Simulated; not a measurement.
Response to strain in BeSe

The parent structure is BeSe in the zinc blende structure (space group F-43m, No. 216).

```xyz
2
Lattice="0.0000 2.5888 2.5888 2.5888 0.0000 2.5888 2.5888 2.5888 0.0000" Properties=species:S:1:pos:R:3 pbc="T T T"
Be     0.0000     0.0000     0.0000
Se     1.2944     1.2944     1.2944
```

Cartesian axes are those of the cell as printed.

Strains are applied to the cell and any free atomic positions relax; under biaxial strain the out-of-plane vector relaxes too.

The values are results of PBE/PAW, no spin-orbit coupling, not measurements.

Candidates:
(a) biaxial strain +1.00 %, plane normal [001], relaxed out of plane
(b) biaxial strain +2.50 %, plane normal [001], relaxed out of plane
(c) biaxial strain −2.00 %, plane normal [001], relaxed out of plane
(d) biaxial strain −0.50 %, plane normal [001], relaxed out of plane
(e) biaxial strain −1.50 %, plane normal [001], relaxed out of plane

Before the change:

| Item | Value |
|---|---|
| Band gap | 2.67 eV |

**Question.** Order them by band gap, highest first.

**Answer.** (d) biaxial strain −0.50 %, plane normal [001], relaxed out of plane (2.63 eV), (a) biaxial strain +1.00 %, plane normal [001], relaxed out of plane (2.56 eV), (e) biaxial strain −1.50 %, plane normal [001], relaxed out of plane (2.52 eV), (c) biaxial strain −2.00 %, plane normal [001], relaxed out of plane (2.47 eV), (b) biaxial strain +2.50 %, plane normal [001], relaxed out of plane (2.41 eV)

Whether these cells are dynamically stable was not tested.
